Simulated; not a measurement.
# Pb with two functionals, pressure 9 GPa

Take Pb in the fcc (Cu type) structure (space group Fm-3m, No. 225; a = 5.034 Å) as the base.

(Cell as relaxed with PBE.)

Levels (PAW, earlier PAW set): PBE (420 eV, spin-orbit coupling left out); r2SCAN (500 eV, spin-orbit coupling left out).

Each level relaxes its own structure.

```csv
base,PBE,r2SCAN
volume per atom,31.89 Å³,31.09 Å³
lattice parameter a,5.034 Å,4.991 Å
band gap,zero,zero
```

Now apply this change: cell and atoms relaxed at a pressure of 9 GPa.

| quantity | PBE | r2SCAN |
|---|---|---|
| shortest interatomic distance | 3.384 Å | 3.367 Å |
| band gap | zero | zero |

PBE's shortest interatomic distance lies 0.017 Å above r2SCAN's (0.5 %); the two agree on the band gap. Neither level is exact; r2SCAN is the comparison here, not a measurement.

Load acts through the strain it causes; cell and atoms are relaxed under it. Stability against distortions was not tested. Competing high-pressure phases were not computed.
